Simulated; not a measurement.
```xyz
96
Lattice="6.2780 0.0004 0.1065 0.0005 4.4390 -0.0856 0.0967 -0.9978 25.3702" Properties=species:S:1:pos:R:3 pbc="T T T"
B      0.7920     3.7332     2.0826
B      2.8752     2.3178     2.1769
B      4.9746     0.7981     2.2060
B      0.8789     1.4512     0.9117
B      2.9414     0.1348     0.8719
B      5.0541     3.1490     1.1477
B      4.9197     0.8438     4.7967
B      0.7414     3.7962     4.6642
B      2.8250     2.3255     4.7363
B      4.9494     3.0483     3.4986
B      0.7642     1.5401     3.4323
B      2.8439     0.0937     3.4759
B      2.7846     2.3718     7.2972
B      4.8772     0.8930     7.3609
B      0.6935     3.8505     7.2297
B      2.8063     0.1295     6.0543
B      4.9005     3.0885     6.0391
B      0.7144     1.6039     5.9931
B      0.6499     3.9025     9.7904
B      2.7416     2.4186     9.8591
B      4.8331     0.9445     9.9261
B      0.6702     1.6566     8.5555
B      2.7636     0.1766     8.6209
B      4.8556     3.1374     8.5979
B      4.7829     1.0086    12.5032
B      0.6118     3.9614    12.3314
B      2.7041     2.4543    12.4205
B      4.8087     3.1900    11.1581
B      0.6251     1.7078    11.1192
B      2.7241     0.2220    11.1876
B      2.7344     2.4644    14.9447
B      4.7911     1.1503    15.1048
B      0.6358     4.1530    14.6808
B      2.6866     0.2594    13.7693
B      4.7716     3.2816    13.7165
B      0.5914     1.7633    13.7099
N      2.4091     1.5725     0.9841
N      4.4758     0.0252     0.9394
N      0.1857     2.8351     0.7720
N      0.2583     0.7415     2.1524
N      2.3394     3.7689     2.0919
N      4.4355     2.2811     2.2060
N      0.2382     3.0187     3.3816
N      2.3274     1.5702     3.4710
N      4.4184     0.0846     3.5196
N      4.3990     2.3247     4.7652
N      0.2117     0.8343     4.7162
N      2.3054     3.8055     4.6886
N      4.3757     0.1287     6.0847
N      0.1921     3.0837     5.9526
N      2.2833     1.6087     6.0237
N      2.2622     3.8514     7.2577
N      4.3548     2.3727     7.3231
N      0.1687     0.8908     7.2795
N      2.2396     1.6558     8.5839
N      4.3322     0.1781     8.6484
N      0.1480     3.1364     8.5164
N      0.1248     0.9427     9.8422
N      2.2191     3.8984     9.8238
N      4.3108     2.4236     9.8820
N      0.1046     3.1886    11.0754
N      2.1951     1.6989    11.1469
N      4.2880     0.2314    11.2166
N      4.2677     2.4840    12.4341
N      0.0800     0.9987    12.4068
N      2.1774     3.9335    12.3962
N      4.2333     0.2954    13.8117
N      0.0538     3.2452    13.6344
N      2.1544     1.7057    13.7125
N      2.0343     3.8493    15.0094
N      4.2651     2.5831    14.9214
N      0.0496     1.0408    14.9878
C      4.0049     0.8963    16.6155
C      2.7672     1.5622    16.4267
C      2.7558     3.2735    18.3553
C      5.9274     3.2090    18.1864
C      1.1201     1.0355    19.8108
C      4.3260     1.0334    19.9136
C      5.8001     3.2857    21.4459
C      2.7290     3.2798    21.3543
C      4.2688     1.0837    23.1302
C      1.1094     1.1445    22.8458
C      2.3088     3.2768    24.6217
C      7.3377     3.9427    24.8551
Ti     2.7949     0.9946    18.4970
Ti     5.8168     1.0013    18.5149
Ti     4.2823     3.2257    16.9466
Ti     1.3847     2.9611    16.8566
Ti     5.8364     1.0682    21.4564
Ti     2.6784     1.0560    21.3655
Ti     1.1426     3.2540    19.7878
Ti     4.2943     3.2508    19.9041
Ti     2.5838     1.1505    24.3142
Ti     5.9745     0.8841    24.4105
Ti     4.1634     3.3072    22.8103
Ti     1.1483     3.2998    22.6988
```

The first 72 atoms are the substrate (BN-zb), the rest the film (TiC-rs).

The numbers are results of PBE (plane waves to 420 eV, PAW), not measurements. Scalar-relativistic, without spin–orbit coupling; the runs are not spin-polarised; PBE gaps are too small against experiment. Its k-point mesh 4×6×1, Fermi–Dirac width 0.05 eV.

**Question.** Describe the bonding at the interfaces and give the barriers.

**Answer.** A periodic stack without vacuum, rock-salt TiC (1 1 0) on zinc-blende BN (1 1 0) (film strained to the substrate, started from cuts of the bulks and a machine-learned relaxation; slabs B36N36 and C12Ti12, both on their formulas): substrate slab B36N36, film C12Ti12, surface cells [[-1, 2], [-1, -1]] and [[0, 2], [-1, 0]], film strained by +2.5 and +2.5 %, outermost planes BN/BN and CTi/CTi as cut.
```
Item                                                                                      Result
-------------------------------------------------------------------------------  ---------------
interface area                                                                           27.9 Å²
period                                                                                   25.34 Å
heights between the nearest atoms of the two slabs at the two interfaces         1.36 and 1.37 Å
B–Ti contacts across the interfaces within 1.22 times the sum of covalent radii   8, mean 2.61 Å
B–C contacts across the interfaces within 1.22 times the sum of covalent radii    4, mean 1.73 Å
N–Ti contacts across the interfaces within 1.22 times the sum of covalent radii   4, mean 2.14 Å
hole barrier (PBE)                                                                       1.60 eV
electron barrier (PBE)                                                                   2.86 eV
```
